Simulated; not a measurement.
Consider GaAs in the zinc blende structure (space group F-43m, No. 216; a = 5.7461 Å). Axes: x, y, z lie along the cube axes.

Perturbation: tensile biaxial strain of 3.33 % in the plane normal to [111], as in epitaxy on a mismatched substrate; the out-of-plane cell vector and the atoms relax.

Levels (PAW, earlier PAW set): PBE (420 eV, no spin-orbit coupling); PBE+SOC (420 eV, with spin-orbit coupling).

The geometry is relaxed with PBE.

PBE lowest conduction level above the VBM at special points: Γ 0.08 eV; T 0.25 eV; L 0.74 eV; F 1.34 eV
PBE pressure: -2.74 GPa

With PBE+SOC at the same geometry, the lowest conduction level above the VBM at special points goes from Γ 0.08 eV; T 0.25 eV; L 0.74 eV; F 1.34 eV to Γ 0.06 eV; T 0.18 eV; L 0.67 eV; F 1.27 eV; the pressure remains -2.74 GPa.

Single points use the geometry relaxed with PBE. Differences between runs with and without spin-orbit coupling are approximate. No phonon test of stability was made. PBE makes the gap of GaAs far too small. Under this strain it even puts the s-like conduction level at Γ below the highest p-like level, so the band edges there are inverted, and the small gaps are the functional's error rather than a property of the material. With PBE+SOC, the highest valence level found (the VBM) lies off Γ, 0.16 eV above the highest valence level at Γ, so the Γ value above isn't the direct gap there. k-point labels follow each cell's own Brillouin zone.
